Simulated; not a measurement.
Bulk modulus of BN (model structure, started from the GeS type, P6₃/mmc, No. 194, 8 atoms in the cell) at several levels of theory

No measured value is used here. The relaxed cells are stacks of flat BN layers, run without a dispersion correction. LDA and PBEsol share one stacking, while r²SCAN ended in another, with boron directly above boron in the next layer, so its row differs in structure as well as in functional.

```csv
level (code),value (GPa),cell (Å³/atom)
LDA,27.5,8.71
PBEsol,___,9.56
r²SCAN,19.0,9.42
```

### Question
Fill in the missing entries.

### Answer

- PBEsol, value (GPa): 9.41

LDA, PBEsol, r²SCAN: the bulk modulus is −V dP/dV from two relaxed cells at ±2 % in volume. Each level is taken at its own relaxed cell. Cutoffs differ between the levels. The program's density-functional and Hartree–Fock values are scalar-relativistic unless marked +SOC, with PAW data made under PBE.

A model structure was made by putting elements into a prototype or built by hand; here it ended with the formula and space group of a phase in our tables.
